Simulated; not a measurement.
Density of states of CeO2 (P1, 3 atoms in the cell).

```
CELL_PARAMETERS angstrom
      0.00000     2.73373     2.73373
      2.73373     0.00000     2.73373
      2.73373     2.73373     0.00000
ATOMIC_POSITIONS crystal
  Ce 0.99602 0.98214 0.02362
  O  0.24301 0.24778 0.24076
  O  0.76097 0.77008 0.73562
```

Computed with PBEsol, PAW files made with PBE (plane waves).

SCF settings: basis.ecutwfc = 30.9 Ry; kpoints.mp_grid.grid = 5 5 5; hamiltonian.xc = pbesol; hamiltonian.pseudopotentials = {kind: paw} (an earlier, softer set of the program's PAW files); scf.occupations.method = gaussian; scf.occupations.width = 0.0037 Ry. Keys of the DOS step: output.dos.nscf_kmesh.grid = 8 8 8; output.dos.method = {smearing: {sigma: 0.3}} eV.

The starting cell comes from a database of computed structures (which also holds hypothetical and non-ambient phases and stackings), without a prior relaxation at this level. Its atoms were displaced at random from the sites of space group no. 225. Spin-orbit coupling is off. The 4f states, empty in CeO2, are treated without U or exact exchange, which can misplace them in energy. Spin-orbit terms, which matter for f shells, are left out.

These are the values that this program gave, and no reference.

Total DOS (both spins), as means of the tabulated values in each energy bin; the zero is the program's Fermi level, which lies in the middle of the gap here, and the curve is cut to this window:

```
E (eV) | states/eV/cell
    -7.75 |  0.00
    -7.25 |  0.00
    -6.75 |  0.00
    -6.25 |  0.00
    -5.75 |  0.00
    -5.25 |  0.02
    -4.75 | # 0.47
    -4.25 | #### 1.97
    -3.75 | ####### 3.29
    -3.25 | ####### 3.20
    -2.75 | ###### 3.04
    -2.25 | ####### 3.42
    -1.75 | ######### 4.25
    -1.25 | ####### 3.66
    -0.75 | # 0.69
    -0.25 |  0.01
     0.25 |  0.04
     0.75 | ######## 4.02
     1.25 | ############################## 14.7
     1.75 | ################ 7.92
     2.25 | ### 1.34
     2.75 |  0.02
```

The gap on the SCF mesh is 2.00 eV.

Keys are those of the program.
